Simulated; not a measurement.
Base system: Rh in the fcc (Cu type) structure (space group Fm-3m, No. 225; a = 3.832 Å; relaxed with 0.1 eV smearing). Axes: x, y, z lie along the cube axes.

Computed with DFT with PBE, PAW potentials and a 420 eV plane-wave cutoff, without spin-orbit coupling.

A first run, uniaxial strain ε_zz = −2.01 %, gives secant values C11 ≈ 430 GPa and C12 ≈ 200 GPa from its stress. A second run applies isotropic strain +1.13 %.

Question: What does linear elasticity predict for the bulk modulus −ΔP/(ΔV/V₀) in the second run, and what does the run give?

Answer: Linear elasticity: (C11 + 2 C12)/3 = 280 GPa. The run gives 230 GPa; any difference comes from nonlinear terms at these strains and numerical noise.

No phonon test of stability was made. The final runs are not spin-polarised. Rh lies near a magnetic instability that expansion can trigger; it was not tested.
